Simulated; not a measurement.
**Effect of biaxial strain −1.67 %, plane normal [111], relaxed out of plane on PbSe**

The reference is PbSe in the rock salt structure (space group Fm-3m, No. 225; a = 6.1780 Å). Axes: x, y, z lie along the cube axes.

The change: biaxial strain −1.67 %, plane normal [111], relaxed out of plane (Cartesian); in-plane vectors clamped, the third vector and the atoms free.

All numbers come from r2SCAN (PAW, no spin-orbit coupling). Settings: 9×9×9 k-points, 0.05 eV Fermi–Dirac smearing.

```tsv
quantity	base	changed	shift
volume per atom	29.48 Å³	28.99 Å³	-0.49 Å³
energy relative to the base (free energy F)	0 meV/atom	+3.9 meV/atom	+3.9 meV/atom
pressure (mean of the normal stresses, compression positive)	-0.01 GPa	0.86 GPa	+0.87 GPa
band gap	0.67 eV	0.38 eV	-0.282 eV
gap character	–	indirect, T → L	–
smallest direct gap	0.67 eV	0.58 eV	-0.083 eV
hole mass	0.24 mₑ along k, 0.11 mₑ across (at L)	0.19 mₑ along k, 0.11 mₑ across (at T)	–
valley order (the lowest conduction-band minima on the path, energy above the VBM, named in the base's zone)	L along ⟨111⟩ 0.67 eV; a point along ⟨110⟩, about 0.6 Å⁻¹ from Γ 1.46 eV	L along [1-1-1] 0.38 eV; L along [111] 0.64 eV; a point along [1-10], about 0.6 Å⁻¹ from Γ 1.16 eV	–
out-of-plane strain	–	+1.71 %	–
ratio −ε⊥/ε∥	–	1.03	–
mean in-plane stress (compression positive)	–	+1.3 GPa	–
```

With Pb present, leaving out spin-orbit coupling can change the band edges. Masses are band curvatures over ±0.01 Å⁻¹ around the edge. Along k means along the line from Γ to the band edge. Stability against distortions was not tested. k-point labels follow each cell's own Brillouin zone.
